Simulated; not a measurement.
Terminations of the (111)A surface of zinc-blende GaAs (Ga plane on top), measured from the surface '2x2 with 3 H on 4 top atoms'. Atoms come from or go to: Al: fcc Al, As: rhombohedral As, Br: ½ Br2(g), C: graphite, H: ½ H2(g), In: tetragonal indium, Si: silicon. ΔE is the energy of forming the row's surface from that one (negative: more stable at these reservoirs); the vacuum level's shift is aligned on the shared bottom. No zero-point or thermal terms. These are constructed structures in small cells; real faces may alloy, dewet or reconstruct in larger ones, and not all known structures of the face are among them. Slabs of about 14 Å, Fermi-Dirac smearing of 0.025 eV. Bottom of the slabs: H caps. Relaxed from the named starts with such symmetry as they have, on meshes of like density; energies extrapolated to zero smearing; spin only where a row says so; no spin-orbit coupling, no U. Brackets mark spin-polarised runs, whose order is one that fits the cell. Where a second, spin-polarised start was run, the lower counts. A dash marks a value that is undefined for that row (no clear gap, or no work function of a gapped slab) or was not read reliably on its mesh.

Computed with PBE (plane waves to 420 eV, PAW).

```csv
surface,atoms added per 1x1,ΔE per 1x1 (eV),slab gap (eV),shift of the vacuum level (eV),work function (eV)
"relaxed from the ideal Ga-terminated 1x1 (like top atoms buckled by 1.6 Å) [spin start, no net moment]",-0.75 H,0.36,–,-1.17,3.12
2x2 Al adatom at T4,"+0.25 Al, -0.75 H",0.46,–,-0.61,–
2x2 In adatom at T4,"-0.75 H, +0.25 In",0.36,–,-0.76,–
"2x2 with 1 H on 4 top atoms [spin start, no net moment]",-0.5 H,0.20,0.72,-0.47,–
"Br on every top atom [spin start, no net moment]","+1 Br, -0.75 H",-1.33,–,1.28,6.56
"CH3 on every top atom [spin start, no net moment]","+1 C, +2.25 H",-0.73,–,-0.24,5.11
"2x2 Si adatom at T4 [spin, 0.5 μB a cell]","-0.75 H, +0.25 Si",0.57,–,-0.63,3.81
"2x2 with 2 H on 4 top atoms [spin, 0.8 μB a cell]",-0.25 H,0.18,–,-0.26,4.41
2x2 As adatom at H3,"+0.25 As, -0.75 H",0.28,0.26,-0.12,–
2x2 with 3 H on 4 top atoms,none,0.00,–,0.00,–
2x2 In adatom at H3,"-0.75 H, +0.25 In",?,–,-0.95,–
"2x2 Si adatom at H3 [spin, 0.6 μB a cell]","-0.75 H, +0.25 Si",0.60,–,-0.60,–
```

Problem. Complete the blanks.

Solution. 
- 2x2 In adatom at H3, ΔE per 1x1 (eV): 0.35
